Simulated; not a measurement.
Base system: Bi₂Te₃ in the Bi2Te3 type structure (space group R-3m, No. 166; a = 4.315 Å, c = 29.619 Å (hexagonal axes)).

It is then changed as follows: the layers are restacked (one layer a cell, next layer not shifted, start P-3m1; a/√3 is a third of the long diagonal of a hexagonal layer's cell, and shifts in brackets are in units of the in-plane vectors) and relaxed.

Levels (PAW): PBEsol-D3(BJ) (420 eV, spin-orbit coupling left out); r2SCAN (500 eV, spin-orbit coupling left out); HSE06 (420 eV, without spin-orbit coupling).

At the geometry relaxed with PBEsol-D3(BJ), these levels gave the following band gaps, in shuffled order: (a) 0.51 eV, (b) 0.32 eV, (c) 0.68 eV.

Question: Match each gap to its level.

Answer: (a) r2SCAN; (b) PBEsol-D3(BJ); (c) HSE06.

Single points use the geometry relaxed with PBEsol-D3(BJ). Spin-orbit coupling, missing from the scalar runs, can matter with Bi and Te. No phonon test of stability was made.
